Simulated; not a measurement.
MoSi2: response to strain

Consider MoSi2 (space group I4/mmm, No. 139; relaxed with 0.1 eV smearing).

```xyz
3
Lattice="-1.6084 1.6084 3.9373 1.6084 -1.6084 3.9373 1.6084 1.6084 -3.9373" Properties=species:S:1:pos:R:3 pbc="T T T"
Si     0.0000     0.0000     5.2360
Si     0.0000     0.0000     2.6386
Mo     0.0000     0.0000     0.0000
```

Cartesian axes are those of the cell as printed.

Strains are applied to the cell and any free atomic positions relax.

All numbers come from PBE/PAW, no SOC.

Candidates:
(a) uniaxial strain ε_xx = +3.00 %
(b) uniaxial strain ε_xx = −1.50 %
(c) uniaxial strain ε_xx = +2.00 %
(d) uniaxial strain ε_xx = +1.00 %

Notes on the quantities. energy relative to the base: free energy F.

Question: Order them by energy relative to the base, lowest first.

Answer: (d) uniaxial strain ε_xx = +1.00 % (+1.6 meV/atom), (b) uniaxial strain ε_xx = −1.50 % (+3.8 meV/atom), (c) uniaxial strain ε_xx = +2.00 % (+6.4 meV/atom), (a) uniaxial strain ε_xx = +3.00 % (+14 meV/atom)

Whether these cells are dynamically stable was not tested. The final runs are not spin-polarised.
